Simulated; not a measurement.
Take MgI$_{2}$ in the CdI2 type structure (space group P-3m1, No. 164; a = 4.124 Å, c = 6.831 Å; layered, stacked along the Cartesian z axis) as the base. Axes: x lies along a and z along c of the hexagonal cell.

Structures relaxed with PBE-D3(BJ), without spin-orbit coupling.

Base:

Simulated powder pattern, Cu Kα, λ = 1.54184 Å (kinematic, ideal powder, no thermal factors, no anomalous dispersion; the 10 strongest lines at most, above 2 %, up to 2θ = 90°):

```json
[
 {"2θ (°)": "24.93", "I/Imax (%)": "14", "hkl": "(100)"},
 {"2θ (°)": "26.09", "I/Imax (%)": "21", "hkl": "(002)"},
 {"2θ (°)": "28.19", "I/Imax (%)": "100", "hkl": "(011)"},
 {"2θ (°)": "36.40", "I/Imax (%)": "24", "hkl": "(012)"},
 {"2θ (°)": "43.91", "I/Imax (%)": "24", "hkl": "(110)"},
 {"2θ (°)": "47.35", "I/Imax (%)": "24", "hkl": "(103)"},
 {"2θ (°)": "51.79", "I/Imax (%)": "19", "hkl": "(112)"},
 {"2θ (°)": "53.00", "I/Imax (%)": "17", "hkl": "(201)"},
 {"2θ (°)": "71.20", "I/Imax (%)": "14", "hkl": "(121)"},
 {"2θ (°)": "71.76", "I/Imax (%)": "11", "hkl": "(114)"}
]
```

After one change:

Simulated powder pattern, Cu Kα, λ = 1.54184 Å (kinematic, ideal powder, no thermal factors, no anomalous dispersion; the 10 strongest lines at most, above 2 %, up to 2θ = 90°):

```json
[
 {"2θ (°)": "24.93", "I/Imax (%)": "14"},
 {"2θ (°)": "26.36", "I/Imax (%)": "21"},
 {"2θ (°)": "28.26", "I/Imax (%)": "100"},
 {"2θ (°)": "36.59", "I/Imax (%)": "24"},
 {"2θ (°)": "43.91", "I/Imax (%)": "24"},
 {"2θ (°)": "47.71", "I/Imax (%)": "23"},
 {"2θ (°)": "51.94", "I/Imax (%)": "19"},
 {"2θ (°)": "53.03", "I/Imax (%)": "17"},
 {"2θ (°)": "71.23", "I/Imax (%)": "14"},
 {"2θ (°)": "72.26", "I/Imax (%)": "11"}
]
```

Question: Name the change that was made.
A) uniaxial strain ε_zz = +2.50 %
B) uniaxial strain ε_zz = −1.00 %
C) uniaxial strain ε_zz = +0.50 %
D) uniaxial strain ε_zz = +1.00 %

Answer: B, uniaxial strain ε_zz = −1.00 %. Its volume per atom is 33.21 Å³ against 33.54 Å³, and its space group is P-3m1 (No. 164).

No phonon test of stability was made.
